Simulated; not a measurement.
Base system: PdGe in the rock salt structure (space group Fm-3m, No. 225; a = 5.166 Å; a hypothetical phase, not in the database extracts checked). Axes: x, y, z lie along the cube axes.

Level of theory: r2SCAN (plane waves to 500 eV, PAW, no spin-orbit coupling).

Base values:

- Band gap: zero
- Shortest interatomic distance: 2.583 Å
- Pressure: 0.0 GPa

Now apply this change: tensor shear ε_yz = +0.73 % (engineering shear γ = 0.0146); the atoms relax in the strained cell.

Predict the new band gap.

The band gap remains zero.

What happens to the shortest interatomic distance?

The shortest interatomic distance is still 2.583 Å.

What happens to the pressure?

The pressure (mean of the normal stresses, compression positive) remains 0.0 GPa.

Estimate the effect on the energy relative to the base.

The energy is nearly the same.

Without a gap, meshes like the base's 16×16×16 leave anisotropic stresses uncertain by several tenths of a GPa, and small strain energies with them. Stability against distortions was not tested. All final runs are without spin polarisation.

The program is a code for electronic structure.
